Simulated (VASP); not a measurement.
Au: shear stress against shear

Au (fcc, Fm-3m, 16.632 Å³/atom and stress up to 0.02 GPa in the relaxed cell, cube axes along x, y and z) under an engineering shear γ in the xy plane. LDA in VASP (plane waves, PAW), 480 eV, 18×18×18 Γ-centred mesh, Methfessel-Paxton smearing 0.10 eV. Stress is positive for a compressed cell.

Here s stands for strain and y for shear stress.

| strain (%) | shear stress (GPa) |
|---|---|
| 0.00 | 0.00 |
| 0.50 | -0.18 |
| 1.00 | -0.36 |
| 1.50 | -0.54 |
| 3.00 | ? |

Task: Using a straight line, estimate the missing y at s = 3.00 from the other rows, showing the fit.

Result: Means: s 0.75000, y -0.270. About the means, the sum of products is -0.45000 and the sum of squares of s is 1.2500; the slope is their ratio. Least squares gives y = 0.000 - 0.3600·s. Residuals (row less fit): 0.000, 0.000, 0.000, 0.000; standard error 0.000 (degrees of freedom: 2). The slope gives the elastic constant C44 = about 36 GPa. At the withheld row, y = 0.000 - 0.3600 × 3.0 = -1.080 GPa. The calculation gives -1.05 GPa, 0.030 GPa above the prediction (2.9 % of the range of y in the table). The row lies outside the fitted rows, so this is an extrapolation. The scatter of the fitted rows lies at the last printed digit.

A polynomial of degree 3 through the 6 other runs of the series gives -1.04 there, so most of the miss is curvature that the fit leaves out. In a metal these values are sensitive to mesh and smearing; energies are taken to zero smearing, stresses follow the free energy. Spin-orbit coupling is left out, which can shift these values for the heavy elements here. Rows are the converged runs of the series near zero and its far end; series whose fitted rows scatter by over a few per cent of the range, as at a crossing or softening among them, aren't shown in this form, nor equations of state whose B0' disagrees with the runs' pressures. Most that stay on the fit to the last digits aren't either.
